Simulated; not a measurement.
Element substitutions in Sn

Take Sn (space group I4_1/amd, No. 141; a = 5.833 Å, c = 3.158 Å) as the base.

Each row replaces one element on all its sites; cell and atoms are relaxed.

Levels (PAW, earlier PAW set): PBEsol (420 eV, no SOC); r2SCAN (500 eV, without spin-orbit coupling); PBEsol+SOC (420 eV, with spin-orbit coupling).

Band gaps by level, all at the geometries relaxed with PBEsol:

| case | PBEsol | r2SCAN | PBEsol+SOC |
|---|---|---|---|
| base | zero | zero | zero |
| Sn → Cd | zero | zero | zero |
| Sn → V | zero | zero | zero |
| Sn → C | 4.04 eV | (withheld) | 4.03 eV |

### Question
What belongs in the blanks?

### Answer

- Sn → C, r2SCAN: 4.38 eV

Single points use the geometry relaxed with PBEsol. The spin-orbit shifts are approximate. No phonon test of stability was made. As relaxed here, Cd and V are hypothetical phases, not in the database extracts checked. Seeded moments were not kept for Sn → V. The runs without spin-orbit coupling are not spin-polarised. C left the parent's structure type on relaxing and became diamond (Fd-3m), so its gaps are those of diamond.
